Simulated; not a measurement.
Consider the following.

```xyz
10
Lattice="0.0017 5.7282 5.6122 5.7853 0.0014 5.6125 5.8897 5.8329 -0.1030" Properties=species:S:1:pos:R:3 pbc="T T T"
Cs     2.9270     2.8988     2.7713
Cs     8.7497     8.6636     8.3504
Ag     5.8383     5.7812     5.5609
Bi     0.0000     0.0000     0.0000
Br     2.8972     5.7434     5.5959
Br     8.7795     5.8191     5.5258
Br     5.8005     2.8933     5.5949
Br     5.8762     8.6692     5.5268
Br     5.8731     5.8150     2.7785
Br     5.8036     5.7475     8.3433
```

No spin polarisation.

Calculations: PBE (plane waves to 420 eV, PAW, scalar-relativistic without spin-orbit coupling). Settings: 5×5×5 k-points, 0.05 eV Fermi–Dirac smearing.

### Question
Predict the stress and smallest direct gap.

### Answer
The stress (xx, yy, zz, yz, xz, xy; compression positive) is (-0.35, -0.23, 0.08, 0.12, 0.12, -0.11) GPa. The smallest direct gap comes out as 2.32 eV.

With Bi present, leaving out spin-orbit coupling can change the band edges. The cells carry an imposed strain or load. Stability against distortions was not tested. The cell was made from Cs₂AgBiBr₆ (space group Fm-3m, No. 225) by this change: strain tensor (xx, yy, zz, yz, xz, xy) = (+1.71, +0.72, −1.30, −0.90, −0.90, +0.93) %.

The program is a first-principles code.
